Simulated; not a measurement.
# Worked sum: formation energy of Cu3N (Pm-3m) from the elements

Consider the formation energy of Cu3N (Pm-3m) from the elements. Reaction: 3 Cu (fcc) + 1/2 N2 (gas) → Cu3N (Pm-3m). Negative: the products are lower in energy. The value is per atom of the solid.

Cu3N (Pm-3m), 4 atoms in the cell; spin state with PBE: run without spin. Conventional cell: a = 3.826 Å, b = 3.826 Å, c = 3.826 Å, α = 90.00°, β = 90.00°, γ = 90.00°.

Method: PAW, neutral cells at 0 K with nuclei at rest, on structures from PBE. The program runs with its default PAW set. Other levels take these structures. The lattices are those relaxed with PBE, so at other levels the solids can be strained, which adds to the spread. A dispersion term (D3(BJ), or D4 for r2SCAN) was computed beside these levels and is taken off wherever the name lacks it. No Hubbard U is applied.

Total energies of the cells in eV, at zero smearing width. They compare only within one column; the weights balance every element.

| cell | atoms | weight | PBE | RPBE |
|---|---|---|---|---|
| Cu3N (Pm-3m) | 4 | +2 | -20258.33442 | -20275.46146 |
| Cu (fcc) | 1 | −6 | -6625.17461 | -6630.36091 |
| N2 (gas) | 2 | −1 | -768.02626 | -771.50821 |

PBE: 2 × (-20258.33442) − 6 × (-6625.17461) − (-768.02626) = 2.405 eV; dividing by 8 atoms gives 0.30 eV/atom.

RPBE: 2 × (-20275.46146) − 6 × (-6630.36091) − (-771.50821) = 2.751 eV; dividing by 8 atoms gives 0.34 eV/atom.

What follows from the PBE value: A formula unit of Cu3N has 4 atoms, so it forms with 0.3006 × 4 = 1.202 eV, or 116.0 kJ/mol at 96.485 kJ/mol per eV.
